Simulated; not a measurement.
Take Hf in the hcp (Mg type) structure (space group P6_3/mmc, No. 194; a = 3.204 Å, c = 5.073 Å; relaxed with 0.1 eV smearing) as the base. Axes: x lies along a and z along c of the hexagonal cell.

The values are results of an electronic-structure code, PBE, PAW, cutoff 420 eV, scalar-relativistic without spin-orbit coupling, not measurements.

Strains are applied to the cell and any free atomic positions relax.

One change was made to it. Results:

```csv
quantity,base,after
energy relative to the base (free energy F),0 meV/atom,+5.6 meV/atom
shortest interatomic distance,313.9 pm,308.9 pm
```

**Question.** Which change produced these results?
(A) tensor shear ε_xz = +1.43 %
(B) tensor shear ε_xz = +1.14 %
(C) tensor shear ε_xz = +0.86 %
(D) tensor shear ε_xz = +0.57 %
(E) tensor shear ε_xz = +2.00 %

**Answer.** E, tensor shear ε_xz = +2.00 %. For comparison, the energy relative to the base in the other runs: tensor shear ε_xz = +1.14 % gives +1.8 meV/atom; tensor shear ε_xz = +0.57 % gives +0.5 meV/atom; tensor shear ε_xz = +0.86 % gives +1.0 meV/atom; tensor shear ε_xz = +1.43 % gives +2.9 meV/atom.

Whether these cells are dynamically stable was not tested. The final runs are not spin-polarised.
